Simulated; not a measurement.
A calculation on LaCl₃ (P6₃/m, No. 176; the known UCl₃-type phase, with its cell relaxed in the calculation) returned lattice constant a 7.606 Å, lattice parameter c 4.378 Å, equilibrium volume per atom 27.42 Å³/atom, formation enthalpy -2.461 eV/atom.

Problem. Which level of theory produced these numbers?
(A) PBEsol
(B) r²SCAN+rVV10
(C) PBE
(D) r²SCAN-D4

Solution. C, PBE

The others give: PBEsol 7.437 Å, 4.315 Å, 25.84 Å³/atom, -2.512 eV/atom; r²SCAN-D4 7.490 Å, 4.380 Å, 26.60 Å³/atom, -2.857 eV/atom; r²SCAN+rVV10 7.462 Å, 4.369 Å, 26.34 Å³/atom, -2.870 eV/atom.

Unless a cell is named, each level is at its own relaxed cell (PBE 27.42, PBEsol 25.84, r²SCAN-D4 26.60, r²SCAN+rVV10 26.34 Å³/atom).

Caveats: the relaxation could not lower the start's symmetry, so the cell can be a saddle point above a distorted one (PBEsol, r²SCAN-D4, r²SCAN+rVV10, PBE). The program's density-functional and Hartree–Fock values are scalar-relativistic unless marked +SOC, with PAW data made under PBE.
